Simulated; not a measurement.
DFT, PBE, plane waves, the program's default PAW files: wurtzite ZnO (Zn16O16), 32 atoms. Basis and mesh were picked for this test and aren't claimed converged.

```json
{
  "cell": "6.50, 6.50, 10.41 Å; 90, 90, 120°",
  "task": "single point",
  "k mesh": "6×6×6",
  "hamiltonian.xc": "pbe",
  "kind_of_files": "paw",
  "scf.occupations.method": "gaussian",
  "scf.occupations.width": "0.05 eV",
  "output.forces": "true",
  "crystal.symmetry.detect": "false",
  "memory maximum (--max-ram)": "200GiB",
  "accuracy": "medium (default)",
  "basis.precision": "auto (default)",
  "basis.xc_grid": "2 (default)",
  "scf.eigensolver.kind": "auto (default)",
  "scf.mixing.algorithm": "auto (default)",
  "scf.mixing.preconditioner": "auto (default)",
  "scf.convergence.dr2_threshold": "3.81044e-07 (default)",
  "scf.lower_state_search": "light (default)",
  "k-points after symmetry": "112",
  "bands_at_the_start": "176",
  "electrons": "288",
  "plane waves at Γ": "7487",
  "cutoff (eV)": "420",
  "FFT grid": "45×45×72",
  "symmetry_operations": "1"
}
```

Machine: one whole node, Arm Neoverse V2, 96 cores on 1 socket, no SMT, 1 L3 cache group.

Run on 32 threads, it takes 23 s from launch to exit:

```bash
OMP_NUM_THREADS=32 DFT_TIMINGS=1 dft run --backend cpu --threads 32 --max-ram 200GiB --events-out run.ndjson --runs-dir run.runs --progress --plain run.yaml
```

From its output:

```
precision: basis.precision auto
Crystal: 32 atoms, lattice volume = 381.044 Å³
Basis set: ecut = 420 eV, 7487 PW (Γ), exchange–correlation on 90×90×144 points (8 copies of the dense FFT grid, shifted against one another)
Bands: 176, of which v1, the nominal top of the filled ones, is band 144 counted from 1 (143 counted from 0)
Symmetry: 1 space group operations
k-points: 112 of 216 (time reversal used)
Initial density: superposition of atomic densities (neutral atoms: chi_scale 0, normalization atom), corrected by the library's trained network
Initial wavefunctions: pseudopotential atomic-orbital guess
Eigensolver: davidson (32 slots)
Real-arithmetic eigensolve: used at k-points that are their own negatives
Memory: 15.14 GiB modelled of 181.82 GiB budget (scf loop, 8 %)
Memory: 4.17 GiB modelled of 181.82 GiB budget (cold-start seed, 2 %)
Memory: 5.54 GiB modelled of 181.82 GiB budget (energy derivatives, 3 %)
all-band conjugate gradients solve this SCF's bands
preconditioner: auto → Resta
...
── phase timings ───────────────────────
phase                  total
diag                 20.153s
density               0.897s
forces                0.878s
complement_search     0.531s
potential             0.050s
fermi                 0.041s
mixing                0.008s
energy_assemble       0.005s
xc_out                0.003s
paw_out               0.003s
energy                0.002s
hubbard               0.000s
efg                   0.000s
work_function         0.000s
charged_cell          0.000s
Σ                    22.571s
```

Wall times, medians of two to five repeats, each run alone on the node (launch to exit). Unless noted, each process is bound to its own block of adjacent cores. The times hold for this build (release build for Arm (Neoverse V2), one process with threads). Scratch files lie in a memory file system.

### Question
Read the timing block: which change would cut the largest part, on the same cores and with the result kept within 1.0 meV/atom in energy, 10 meV/Å in forces (largest component)?

### Answer
The largest part is band solves (diag), 88 % of the time from launch to exit. The iterations made 308084 applications of H to a band, on 112 k-points in 32 slots. One change that relieves it (others may too): going from crystal.symmetry.detect = false to crystal.symmetry.detect = auto (default), the fastest among the values tried that keep the result: 23 s to 6.4 s (3.6× as fast). The largest move is in band solves (diag): 20 s to 5.4 s. The band solves carry the change: the iterations make 308084 against 87460 applications of H to a band, at 0.065 against 0.062 ms of diag time each (k-points 112 to 28). What the program resolved moves too: eigensolver slots from 32 to 28. Applications of H to a band go from 310992 to 88209. These two results differ by: energy under 0.001 meV/atom, forces (largest component) 0.027 meV/Å. Others tried: kpoints.mp_grid.shift = [0.5, 0.5, 0.5], crystal.symmetry.detect = auto (default) (8.1 s). 1 planned setting was not run, for want of time.

Keys are those of the program.
